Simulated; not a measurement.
## TaS2 (P6₃/mmc, No. 194, 6 atoms in the cell; start mp-1072086; undistorted form, which takes a superstructure on cooling)

These are r²SCAN (PAW) values and carry that method's errors.

Settings: plane-wave cutoff 560 eV, 18×18×4 k mesh (along the axes of the cell as run), Fermi–Dirac smearing 0.05 eV, scalar-relativistic PAW data made under PBE.

Cell (relaxed at this level):

```cif
data_S4Ta2
_chemical_formula_sum 'Ta2 S4'
_space_group_name_H-M_alt 'P63/mmc'
_space_group_IT_number 194
_space_group_name_Hall '-P 6c 2c'
_cell_length_a 3.33672
_cell_length_b 3.33672
_cell_length_c 14.00340
_cell_angle_alpha 90.000
_cell_angle_beta 90.000
_cell_angle_gamma 120.000
loop_
_atom_site_label
_atom_site_type_symbol
_atom_site_symmetry_multiplicity
_atom_site_Wyckoff_symbol
_atom_site_fract_x
_atom_site_fract_y
_atom_site_fract_z
_atom_site_occupancy
Ta1 Ta 2 d 0.66667 0.33333 0.25000 1
S1 S 4 e 0.00000 0.00000 0.13931 1
```

| Quantity | Result |
|---|---|
| band gap | none |

Note: the relaxation could not lower the start's symmetry, so the cell can be a saddle point above a distorted one; the cell has widely spaced layers and the level no dispersion term, so their spacing and the moduli can rest on weak binding.

Spin–orbit coupling is not included; it can open a gap where bands touch, and shift volumes and moduli.

The computed numbers hold no vibrational or temperature effects.

Computing time: about 11 core-minutes (a rough figure).

A start named mp-… is a Materials Project structure, which need not be a measured phase.
